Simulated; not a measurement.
**BiFeO3: pressure series**

The reference is BiFeO3 (space group P4mm, No. 99; a = 3.697 Å, c = 4.800 Å; ferromagnetic; a cell from a computed database, its experimental status unchecked; a tetragonal perovskite, polar along c, not the rhombohedral ground state).

Cell and atoms are relaxed at each pressure.

Level of theory: PBEsol/PAW, no spin-orbit coupling.

```json
[
 {"change": "base", "shortest interatomic distance": "181.1 pm", "largest site moment": "3.38 μB"},
 {"change": "pressure 0.3 GPa", "shortest interatomic distance": "181.1 pm", "largest site moment": "3.37 μB"},
 {"change": "pressure 0.7 GPa", "shortest interatomic distance": "181.2 pm", "largest site moment": "3.35 μB"},
 {"change": "pressure 1.5 GPa", "shortest interatomic distance": "181.5 pm", "largest site moment": "3.31 μB"},
 {"change": "pressure 3 GPa", "shortest interatomic distance": "[?]", "largest site moment": "[?]"},
 {"change": "pressure 5 GPa", "shortest interatomic distance": "182.1 pm", "largest site moment": "3.15 μB"}
]
```

Task: Complete the table.

Result: 
- pressure 3 GPa, shortest interatomic distance: 181.9 pm
- pressure 3 GPa, largest site moment: 3.23 μB

Load acts through the strain it causes; cell and atoms are relaxed under it. Whether these cells are dynamically stable was not tested. No other phases were tried under pressure. No Hubbard U is applied and the magnetic state is the run's own (BiFeO3 ferromagnetic); small cells can't hold the antiferromagnetic order that many such compounds have, so gaps and moments can be off. No dispersion term is included in the PBEsol runs.
